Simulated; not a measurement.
**Hypothetical cubic perovskite CaTiSe3 under a change: pressure 0.7 GPa**

Base system: CaTiSe$_{3}$ in the cubic perovskite structure (space group Pm-3m, No. 221; a = 4.920 Å; a hypothetical phase, not in the database extracts checked).

One thing is altered: cell and atoms relaxed at a pressure of 0.7 GPa.

Calculations: Kohn–Sham DFT with the PBEsol functional, run with PAW and 420 eV plane waves, spin-orbit coupling left out. k-mesh 10×10×10 (Γ-centred); smearing 0.05 eV (Fermi–Dirac).

```json
[
 {"quantity": "lattice parameter a", "base": "4.920 Å", "changed": "4.904 Å", "shift": "-0.0165 Å"},
 {"quantity": "enthalpy H = E + PV relative to the base's energy", "base": "–", "changed": "+0.10 eV/atom", "shift": "–"},
 {"quantity": "band gap", "base": "zero", "changed": "zero", "shift": "–"}
]
```

Final structure:

```
CaTiSe3
1.0
    4.90395     0.00000     0.00000
    0.00000     4.90395     0.00000
    0.00000     0.00000     4.90395
Ca Ti Se
1 1 3
Direct
  0.00000   0.00000   0.00000
  0.50000   0.50000   0.50000
  0.00000   0.50000   0.50000
  0.50000   0.50000   0.00000
  0.50000   0.00000   0.50000
```

Cost of the whole job for the changed cell (relaxation, final SCF and bands): very roughly 40 core-seconds.

Load acts through the strain it causes; cell and atoms are relaxed under it. Stability against distortions was not tested. All final runs are without spin polarisation. Many cubic perovskites are stable only at high temperature; tilts and polar distortions were not tested. CaTiSe3 has a high density of states at the Fermi level and may be magnetic at this level.
